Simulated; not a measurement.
Spacing of the highest filled and lowest empty level at the zone centre in eight small model glasses of hand-chosen composition and density, fast-quenched (anions pushed apart in CHGNet runs), each at its PBE geometry, by PBE and by r2SCAN (plane waves, PAW). The cells are the first eight to finish that balance their formal charges, show no moments and no lower geometry on charging where those were tested, and have a gap at both levels; defect levels can set the spacings.

```json
[
 {"cell": "In10Ga10Zn5O35", "quench by": "CHGNet", "pressure (GPa)": "0.1", "levels at the gap": "localised at the filled edge", "PBE (eV)": "0.80", "experiment, tabulated (eV)": "-"},
 {"cell": "Al28O44Si", "quench by": "CHGNet", "pressure (GPa)": "-1.1", "levels at the gap": "localised at the filled edge", "PBE (eV)": "3.53", "experiment, tabulated (eV)": "-"},
 {"cell": "Si24O50Ti", "quench by": "CHGNet", "pressure (GPa)": "-0.5", "levels at the gap": "localised at both edges", "PBE (eV)": "4.33", "experiment, tabulated (eV)": "-"},
 {"cell": "Si24O30C8N6H6", "quench by": "CHGNet", "pressure (GPa)": "0.1", "levels at the gap": "localised at the empty edge", "PBE (eV)": "0.89", "experiment, tabulated (eV)": "-"},
 {"cell": "Si30N38O3", "quench by": "CHGNet", "pressure (GPa)": "6.3", "levels at the gap": "localised at both edges", "PBE (eV)": "1.82", "experiment, tabulated (eV)": "-"},
 {"cell": "Al28O43Zn", "quench by": "CHGNet", "pressure (GPa)": "2.5", "levels at the gap": "localised at the filled edge", "PBE (eV)": "3.28", "experiment, tabulated (eV)": "-"},
 {"cell": "Si24O51Ga2", "quench by": "CHGNet", "pressure (GPa)": "-0.6", "levels at the gap": "localised at the filled edge", "PBE (eV)": "4.26", "experiment, tabulated (eV)": "-"},
 {"cell": "B32N30O3", "quench by": "CHGNet", "pressure (GPa)": "-0.3", "levels at the gap": "localised at both edges", "PBE (eV)": "2.58", "experiment, tabulated (eV)": "-"}
]
```

Problem. What does r2SCAN give, and how does it move these values against PBE?

Solution. In10Ga10Zn5O35 1.27, Al28O44Si 4.19, Si24O50Ti 4.79, Si24O30C8N6H6 1.05, Si30N38O3 2.19, Al28O43Zn 3.86, Si24O51Ga2 4.87, B32N30O3 3.03 eV. It raises them by +0.16 to +0.66 eV, +0.47 eV on average. A straight line through the eight gives r2SCAN = 1.08 × PBE +0.27 eV, with a scatter of 0.11 eV.
